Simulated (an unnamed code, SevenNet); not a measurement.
For AlB2-type YGa2, the machine-learned potential SevenNet-l3i5 (trained on PBE and PBE+U data) gives:

```
Quantity                          Value
------------------------------  -------
equilibrium lattice constant a  4.212 Å
c axis length                   4.141 Å
```

What does PBEsol in the unnamed code (PAW) give for the same quantities?


- lattice constant a: 4.169 Å (falls by 1.0 %)
- lattice parameter c: 4.023 Å (falls by 2.8 %)

Changes are worked out from the printed values.

Unless a cell is named, each level is at its own relaxed cell (SevenNet-l3i5 21.21, PBEsol 20.18 Å³/atom).

The unnamed code's density-functional and Hartree–Fock values are scalar-relativistic unless marked +SOC, with PAW data made under PBE.

The unnamed code is an electronic-structure program.
